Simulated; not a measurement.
GaN (P6_3mc), PBE with spin-orbit coupling, rigid bands: Condition of this run: uniaxial stress along c of 8 GPa (compression positive) (the target of the relaxation). band gap 1.99 eV, N_c = 2.04e18 cm⁻³ and N_v = 2.84e19 cm⁻³ at 300 K, conductivity masses along x (a = (3.20, 0.00, 0.00) Å; b = (-1.60, 2.77, 0.00) Å; c = (0.00, 0.00, 5.06) Å) of 0.194 mₑ (electrons) and 1.87 mₑ (holes). Take k_BT = 0.02585 eV.

### Question
Find the intrinsic carrier density and the intrinsic Fermi level.

### Answer
n_i = √(N_c N_v) exp(−E_g/2k_BT) = 7.61e18 × exp(−38.49) = 1.5e2 cm⁻³. The level lies (k_BT/2) ln(N_v/N_c) = 34 meV from mid-gap (positive towards the conduction band). Each 0.1 eV added to the gap lowers n_i by a factor of 6.9.

### Question
What thermal injection velocity √(2k_BT/πm) limits a ballistic channel along the direction named?

### Answer
1.22e7 cm/s for electrons and 3.93e6 cm/s for holes, a ratio of √(m_h/m_e) = 3.10, for dilute carriers.

### Question
What built-in voltage has an abrupt junction with N_A = 1e17 and N_D = 1e17 cm⁻³, all dopants ionised?

### Answer
V_bi = E_g/e − (k_BT/e) ln(N_c N_v/(N_A N_D)) = 1.99 − 0.02585 × 8.66 = 1.77 V. It follows the computed gap one for one.

Rigid, parabolic bands with the computed gap; masses take one relaxation time for all states. Geometry: cell and atoms relaxed with PBEsol.
